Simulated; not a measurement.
The reference is HfS$_{2}$ in the CdI2 type structure (space group P-3m1, No. 164; a = 3.547 Å, c = 5.577 Å; layered, stacked along the Cartesian z axis). Axes: x lies along a and z along c of the hexagonal cell.

Method: plane-wave PAW DFT at the PBEsol-D3(BJ) level (unnamed code 420 eV), no SOC.

Strains are applied to the cell and any free atomic positions relax.

One change was made to it. Results:

| quantity | base | after |
|---|---|---|
| energy relative to the base (free energy F) | 0 meV/atom | +0.2 meV/atom |
| band gap | 0.45 eV | 0.41 eV |
| pressure (mean of the normal stresses, compression positive) | 0.1 kbar | 3.2 kbar |
| shortest interatomic distance | 2.516 Å | 2.513 Å |

Question: Name the change that was made.
(A) uniaxial strain ε_xx = −1.00 %
(B) uniaxial strain ε_xx = +2.00 %
(C) uniaxial strain ε_xx = −0.50 %
(D) uniaxial strain ε_xx = +1.50 %

Answer: C, uniaxial strain ε_xx = −0.50 %. For comparison, the pressure in the other runs: uniaxial strain ε_xx = −1.00 % gives 6.6 kbar; uniaxial strain ε_xx = +1.50 % gives -9.3 kbar; uniaxial strain ε_xx = +2.00 % gives -12.3 kbar.

With Hf present, leaving out spin-orbit coupling can change the band edges. No phonon test of stability was made.
